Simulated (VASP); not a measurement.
**InP: band gap against strain**

InP (zinc blende, F-43m, 26.410 Å³/atom at rest, cube axes along x, y and z) under a strain ε along a cube axis (axis z), the other axes held. PBE in VASP (plane waves, PAW), 480 eV, 10×10×10 Γ-centred mesh, Gaussian smearing 0.05 eV; ions are relaxed within the symmetry of each cell. Gaps are the smallest on the run's k-mesh, which can miss an edge that lies off it, without spin-orbit coupling; in all rows the valence edge lies at Γ and the conduction edge at Γ.

Here s stands for strain and Eg for gap.

| strain (%) | gap (eV) |
|---|---|
| 0.00 | 0.449 |
| 0.50 | 0.414 |
| 1.00 | 0.379 |
| 1.50 | 0.344 |
| 3.00 | ? |

Q: Fit Eg against s with a straight line, and predict the withheld value at s = 3.00.

A: Means: s 0.75000, Eg 0.3965. About the means, the sum of products is -0.087500 and the sum of squares of s is 1.2500; the slope is their ratio. Least squares gives Eg = 0.4490 - 0.07000·s. Residuals (row less fit): 0.0000, 0.0000, 0.0000, 0.0000; standard error 0.0000 (degrees of freedom: 2). Over these rows the gap moves by -7.0 ± 0.03 eV per unit strain. At the withheld row, Eg = 0.4490 - 0.07000 × 3.0 = 0.2390 eV. The calculation gives 0.238 eV, 0.0010 eV below the prediction (0.5 % of the range of Eg in the table). The row lies outside the fitted rows, so this is an extrapolation. The fitted rows scatter only by rounding.

Spin-orbit coupling is left out, which can shift this property for InP. Rows are the converged runs of the series near zero and its far end; series whose fitted rows scatter by over a few per cent of the range, as at a crossing or softening among them, aren't shown in this form. Most that stay on the fit to the last digits aren't either.
